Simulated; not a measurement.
**rock-salt TiN (1 1 0) on polar orthorhombic HfO2 (1 1 0) (film strained to the substrate, started from cuts of the bulks and a machine-learned relaxation; slabs Hf16O32 and N18Ti18, both on their formulas)**

A periodic stack without vacuum, rock-salt TiN (1 1 0) on polar orthorhombic HfO2 (1 1 0) (film strained to the substrate, started from cuts of the bulks and a machine-learned relaxation; slabs Hf16O32 and N18Ti18, both on their formulas): substrate slab Hf16O32, film N18Ti18, surface cells [[0, 1], [-1, 0]] and [[-1, 2], [-1, -1]], film strained by -1.9 and -0.4 %, outermost planes HfO/HfO and NTi/NTi as cut, which need not be the usual terminations.

The start was prepared with a machine-learned potential, and the result is one local minimum, with the in-plane cell held and forces under 0.04 eV/Å; the film can end far from its bulk form. The HfO2 was cut from the polar phase, but the relaxed stack has an inversion centre (space group P-1), so the oxide layer has no net polarisation left.

Method: PBE (plane waves to 420 eV, PAW). No spin–orbit coupling; the runs are not spin-polarised; PBE gaps are too small against experiment. Its k-point mesh 4×5×1, Fermi–Dirac width 0.05 eV.

The interface area is 37.4 Å², the period comes out as 25.09 Å and the heights between the nearest atoms of the two slabs at the two interfaces is 1.44 and 1.44 Å. The Hf–Ti contacts across the interfaces within 1.22 times the sum of covalent radii comes out as 16, mean 3.44 Å and the O–Ti contacts across the interfaces within 1.22 times the sum of covalent radii comes out as 8, mean 2.23 Å. The Hf–N contacts across the interfaces within 1.22 times the sum of covalent radii is 2, mean 2.16 Å.

```yaml
crystal:
  lattice:
    - [7.32034, 0.00566, -0.37533]
    - [0.00753, 5.09653, 0.21931]
    - [-3.74342, -1.47795, 25.27321]
  atoms:
    - { symbol: Hf, position: [0.06223, 0.30996, 0.12233] }
    - { symbol: Hf, position: [0.23971, 0.77530, 0.05749] }
    - { symbol: Hf, position: [0.76690, 0.77795, 0.03708] }
    - { symbol: Hf, position: [0.58528, 0.26685, 0.09894] }
    - { symbol: O, position: [0.99800, 0.00148, 0.01457] }
    - { symbol: O, position: [0.00438, 0.55713, 0.06206] }
    - { symbol: O, position: [0.78843, 0.53975, 0.12947] }
    - { symbol: O, position: [0.84441, 0.03784, 0.10619] }
    - { symbol: O, position: [0.63243, 0.41095, 0.02150] }
    - { symbol: O, position: [0.51221, 0.90786, 0.06151] }
    - { symbol: O, position: [0.24352, 0.98984, 0.12534] }
    - { symbol: O, position: [0.33713, 0.44321, 0.09461] }
    - { symbol: Hf, position: [0.65621, 0.34769, 0.25547] }
    - { symbol: Hf, position: [0.81924, 0.83282, 0.18801] }
    - { symbol: Hf, position: [0.33445, 0.86252, 0.20288] }
    - { symbol: Hf, position: [0.14808, 0.35742, 0.26349] }
    - { symbol: O, position: [0.61813, 0.12557, 0.17698] }
    - { symbol: O, position: [0.56740, 0.65295, 0.20549] }
    - { symbol: O, position: [0.31512, 0.69026, 0.27942] }
    - { symbol: O, position: [0.40170, 0.18155, 0.25282] }
    - { symbol: O, position: [0.15788, 0.54727, 0.18469] }
    - { symbol: O, position: [0.06102, 0.06668, 0.20405] }
    - { symbol: O, position: [0.82844, 0.03482, 0.27318] }
    - { symbol: O, position: [0.90369, 0.54942, 0.24728] }
    - { symbol: Hf, position: [0.20079, 0.37965, 0.42082] }
    - { symbol: Hf, position: [0.36385, 0.86477, 0.35338] }
    - { symbol: Hf, position: [0.87190, 0.85498, 0.34536] }
    - { symbol: Hf, position: [0.68558, 0.34994, 0.40599] }
    - { symbol: O, position: [0.19185, 0.17791, 0.33571] }
    - { symbol: O, position: [0.11637, 0.66320, 0.36159] }
    - { symbol: O, position: [0.86217, 0.66517, 0.42417] }
    - { symbol: O, position: [0.95901, 0.14587, 0.40479] }
    - { symbol: O, position: [0.70477, 0.52230, 0.32943] }
    - { symbol: O, position: [0.61836, 0.03097, 0.35604] }
    - { symbol: O, position: [0.40193, 0.08694, 0.43188] }
    - { symbol: O, position: [0.45267, 0.55963, 0.40339] }
    - { symbol: Hf, position: [0.78029, 0.43702, 0.55137] }
    - { symbol: Hf, position: [0.95783, 0.90238, 0.48653] }
    - { symbol: Hf, position: [0.43476, 0.94554, 0.50991] }
    - { symbol: Hf, position: [0.25322, 0.43450, 0.57180] }
    - { symbol: O, position: [0.77649, 0.22246, 0.48352] }
    - { symbol: O, position: [0.68292, 0.76913, 0.51425] }
    - { symbol: O, position: [0.38767, 0.80152, 0.58736] }
    - { symbol: O, position: [0.50781, 0.30453, 0.54734] }
    - { symbol: O, position: [0.23158, 0.67272, 0.47938] }
    - { symbol: O, position: [0.17562, 0.17457, 0.50269] }
    - { symbol: O, position: [0.02207, 0.21113, 0.59433] }
    - { symbol: O, position: [0.01565, 0.65521, 0.54680] }
    - { symbol: N, position: [0.07794, 0.67920, 0.65832] }
    - { symbol: N, position: [0.39713, 0.34481, 0.65164] }
    - { symbol: N, position: [0.74217, 0.01451, 0.65714] }
    - { symbol: N, position: [0.77789, 0.51833, 0.71317] }
    - { symbol: N, position: [0.11725, 0.17842, 0.71484] }
    - { symbol: N, position: [0.44761, 0.85046, 0.71153] }
    - { symbol: N, position: [0.82057, 0.02240, 0.77466] }
    - { symbol: N, position: [0.15784, 0.68686, 0.77526] }
    - { symbol: N, position: [0.48999, 0.35454, 0.77436] }
    - { symbol: N, position: [0.53000, 0.85830, 0.83453] }
    - { symbol: N, position: [0.86218, 0.52598, 0.83364] }
    - { symbol: N, position: [0.19940, 0.19046, 0.83423] }
    - { symbol: N, position: [0.57239, 0.36238, 0.89735] }
    - { symbol: N, position: [0.90275, 0.03443, 0.89405] }
    - { symbol: N, position: [0.24210, 0.69450, 0.89572] }
    - { symbol: N, position: [0.27781, 0.19828, 0.95175] }
    - { symbol: N, position: [0.62290, 0.86793, 0.95724] }
    - { symbol: N, position: [0.94211, 0.53366, 0.95058] }
    - { symbol: Ti, position: [0.94570, 0.84471, 0.71305] }
    - { symbol: Ti, position: [0.27992, 0.51799, 0.71276] }
    - { symbol: Ti, position: [0.60792, 0.19088, 0.70980] }
    - { symbol: Ti, position: [0.91603, 0.33458, 0.66174] }
    - { symbol: Ti, position: [0.22606, 0.00530, 0.65561] }
    - { symbol: Ti, position: [0.57794, 0.70123, 0.65549] }
    - { symbol: Ti, position: [0.69636, 0.19210, 0.83597] }
    - { symbol: Ti, position: [0.03296, 0.85840, 0.83502] }
    - { symbol: Ti, position: [0.36504, 0.52671, 0.83616] }
    - { symbol: Ti, position: [0.65496, 0.68611, 0.77273] }
    - { symbol: Ti, position: [0.98703, 0.35445, 0.77385] }
    - { symbol: Ti, position: [0.32364, 0.02075, 0.77292] }
    - { symbol: Ti, position: [0.44209, 0.51157, 0.95339] }
    - { symbol: Ti, position: [0.79393, 0.20760, 0.95330] }
    - { symbol: Ti, position: [0.10398, 0.87826, 0.94714] }
    - { symbol: Ti, position: [0.41208, 0.02194, 0.89909] }
    - { symbol: Ti, position: [0.74000, 0.69500, 0.89617] }
    - { symbol: Ti, position: [0.07429, 0.36815, 0.89586] }
```
